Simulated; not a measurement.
## TiNi: pressure series

Start from TiNi in the CsCl type structure (space group Pm-3m, No. 221; a = 2.971 Å; non-magnetic; a cell from a computed database, its experimental status unchecked).

Cell and atoms are relaxed at each pressure.

The values are results of PBEsol (plane waves to 420 eV, PAW, no SOC), not measurements.

```
pressure (GPa)  volume per atom (Å³/atom)
--------------  -------------------------
-2                                 13.258
-1                                 13.181
0                                  13.106
0.3                                13.084
0.7                                     ?
1.5                                12.996
3                                  12.892
7.5                                12.602
10                                 12.454
```

Problem. Fit the third-order Birch–Murnaghan form P(V) = (3B₀/2)[(V₀/V)^(7/3) − (V₀/V)^(5/3)]·[1 + (3/4)(B₀′ − 4)((V₀/V)^(2/3) − 1)] (squares taken in P) to the rows shown and predict the withheld row.

Solution. Least squares on the printed values gives V₀ = 13.106 Å³/atom, B₀ = 177 GPa, B₀′ = 4.1; this predicts 13.054 Å³/atom, and the run gives 13.055 Å³/atom, in agreement.

Load acts through the strain it causes; cell and atoms are relaxed under it. Stability against distortions was not tested. Competing high-pressure phases were not computed. Seeded moments were not kept for the base. The final runs are not spin-polarised.

The program is a first-principles code.
